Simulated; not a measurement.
Take Mg₂Ge in the anti-fluorite structure (space group Fm-3m, No. 225; a = 6.421 Å) as the base.

(Cell as relaxed with PBE.)

Levels (PAW): PBE (420 eV, scalar-relativistic without spin-orbit coupling); PBEsol (420 eV, no spin-orbit coupling).

Each level relaxes its own structure.

```csv
quantity,PBE,PBEsol
volume per atom,22.06 Å³,(withheld)
lattice parameter a,6.421 Å,(withheld)
band gap,0.17 eV,(withheld)
gap character,"indirect, Γ → X",(withheld)
electron mass,"0.55 mₑ along k, 0.19 mₑ across",(withheld)
```

Question: Given the PBE results, estimate those of PBEsol.

Answer: 
- volume per atom, PBEsol: 21.48 Å³
- lattice parameter a, PBEsol: 6.364 Å
- band gap, PBEsol: 0.08 eV
- gap character, PBEsol: indirect, Γ → X
- electron mass, PBEsol: 0.55 mₑ along k, 0.18 mₑ across

PBE's volume per atom lies 0.58 Å³ above PBEsol's (2.7 %); PBE's lattice parameter a lies 0.057 Å above PBEsol's (0.9 %); PBE's band gap lies 0.081 eV above PBEsol's; the two agree on the gap character. Neither level is exact; PBEsol is the comparison here, not a measurement.

Effective masses come from finite differences of ±0.01 Å⁻¹. Along k means along the line from Γ to the band edge. No phonon test of stability was made. A zero or small gap of Mg2Ge can be the functional's error rather than a property of the material.
